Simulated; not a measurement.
A structure of (BaO)15/(LiBr)5 rock salt (001) superlattice on LiBr off equilibrium:

```yaml
crystal:
  lattice:
    - [3.89616, 0.00000, 0.00000]
    - [0.00000, 3.89616, 0.00000]
    - [0.00000, 0.00000, 56.37500]
  atoms:
    - { symbol: Ba, position: [0.00000, 0.00000, 0.00000] }
    - { symbol: O, position: [0.50000, 0.50000, 0.00000] }
    - { symbol: Ba, position: [0.50000, 0.50000, 0.05038] }
    - { symbol: O, position: [0.00000, 0.00000, 0.05038] }
    - { symbol: Ba, position: [0.00000, 0.00000, 0.10075] }
    - { symbol: O, position: [0.50000, 0.50000, 0.10075] }
    - { symbol: Ba, position: [0.50000, 0.50000, 0.15113] }
    - { symbol: O, position: [0.00000, 0.00000, 0.15113] }
    - { symbol: Ba, position: [0.00000, 0.00000, 0.20151] }
    - { symbol: O, position: [0.50000, 0.50000, 0.20151] }
    - { symbol: Ba, position: [0.50000, 0.50000, 0.25188] }
    - { symbol: O, position: [0.00000, 0.00000, 0.25188] }
    - { symbol: Ba, position: [0.00000, 0.00000, 0.30226] }
    - { symbol: O, position: [0.50000, 0.50000, 0.30226] }
    - { symbol: Ba, position: [0.50000, 0.50000, 0.35264] }
    - { symbol: O, position: [0.00000, 0.00000, 0.35264] }
    - { symbol: Ba, position: [0.00000, 0.00000, 0.40302] }
    - { symbol: O, position: [0.50000, 0.50000, 0.40302] }
    - { symbol: Ba, position: [0.50000, 0.50000, 0.45339] }
    - { symbol: O, position: [0.00000, 0.00000, 0.45339] }
    - { symbol: Ba, position: [0.00000, 0.00000, 0.50377] }
    - { symbol: O, position: [0.50000, 0.50000, 0.50377] }
    - { symbol: Ba, position: [0.50000, 0.50000, 0.55415] }
    - { symbol: O, position: [0.00000, 0.00000, 0.55415] }
    - { symbol: Ba, position: [0.00000, 0.00000, 0.60452] }
    - { symbol: O, position: [0.50000, 0.50000, 0.60452] }
    - { symbol: Ba, position: [0.50000, 0.50000, 0.65490] }
    - { symbol: O, position: [0.00000, 0.00000, 0.65490] }
    - { symbol: Ba, position: [0.00000, 0.00000, 0.70528] }
    - { symbol: O, position: [0.50000, 0.50000, 0.70528] }
    - { symbol: Li, position: [0.50000, 0.50000, 0.75490] }
    - { symbol: Br, position: [0.00000, 0.00000, 0.75490] }
    - { symbol: Li, position: [0.00000, 0.00000, 0.80377] }
    - { symbol: Br, position: [0.50000, 0.50000, 0.80377] }
    - { symbol: Li, position: [0.50000, 0.50000, 0.85264] }
    - { symbol: Br, position: [0.00000, 0.00000, 0.85264] }
    - { symbol: Li, position: [0.00000, 0.00000, 0.90151] }
    - { symbol: Br, position: [0.50000, 0.50000, 0.90151] }
    - { symbol: Li, position: [0.50000, 0.50000, 0.95038] }
    - { symbol: Br, position: [0.00000, 0.00000, 0.95038] }
```

Computed with PBE (plane waves to 420 eV, PAW). Scalar-relativistic, without spin–orbit coupling. Its k-point mesh 6×6×1, Fermi–Dirac width 0.01 eV.

What forces act on the atoms (eV/Å, in the order given), and what is the pressure?


| atom | Fx | Fy | Fz |
|---|---|---|---|
| Ba1 | 0.000 | 0.000 | 2.276 |
| O2 | 0.000 | 0.000 | -0.106 |
| Ba3 | 0.000 | 0.000 | -0.036 |
| O4 | 0.000 | 0.000 | 0.018 |
| Ba5 | 0.000 | 0.000 | -0.004 |
| O6 | 0.000 | 0.000 | -0.003 |
| Ba7 | 0.000 | 0.000 | 0.000 |
| O8 | 0.000 | 0.000 | 0.001 |
| Ba9 | 0.000 | 0.000 | 0.000 |
| O10 | 0.000 | 0.000 | 0.000 |
| Ba11 | 0.000 | 0.000 | 0.000 |
| O12 | 0.000 | 0.000 | 0.000 |
| Ba13 | 0.000 | 0.000 | 0.000 |
| O14 | 0.000 | 0.000 | 0.000 |
| Ba15 | 0.000 | 0.000 | 0.000 |
| O16 | 0.000 | 0.000 | 0.000 |
| Ba17 | 0.000 | 0.000 | 0.000 |
| O18 | 0.000 | 0.000 | 0.000 |
| Ba19 | 0.000 | 0.000 | 0.000 |
| O20 | 0.000 | 0.000 | 0.000 |
| Ba21 | 0.000 | 0.000 | 0.000 |
| O22 | 0.000 | 0.000 | 0.000 |
| Ba23 | 0.000 | 0.000 | 0.000 |
| O24 | 0.000 | 0.000 | -0.001 |
| Ba25 | 0.000 | 0.000 | 0.004 |
| O26 | 0.000 | 0.000 | 0.003 |
| Ba27 | 0.000 | 0.000 | 0.036 |
| O28 | 0.000 | 0.000 | -0.018 |
| Ba29 | 0.000 | 0.000 | -2.276 |
| O30 | 0.000 | 0.000 | 0.106 |
| Li31 | 0.000 | 0.000 | -0.425 |
| Br32 | 0.000 | 0.000 | 2.496 |
| Li33 | 0.000 | 0.000 | -0.015 |
| Br34 | 0.000 | 0.000 | -0.006 |
| Li35 | 0.000 | 0.000 | 0.000 |
| Br36 | 0.000 | 0.000 | 0.000 |
| Li37 | 0.000 | 0.000 | 0.015 |
| Br38 | 0.000 | 0.000 | 0.006 |
| Li39 | 0.000 | 0.000 | 0.425 |
| Br40 | 0.000 | 0.000 | -2.496 |

Pressure: 0.86 GPa.
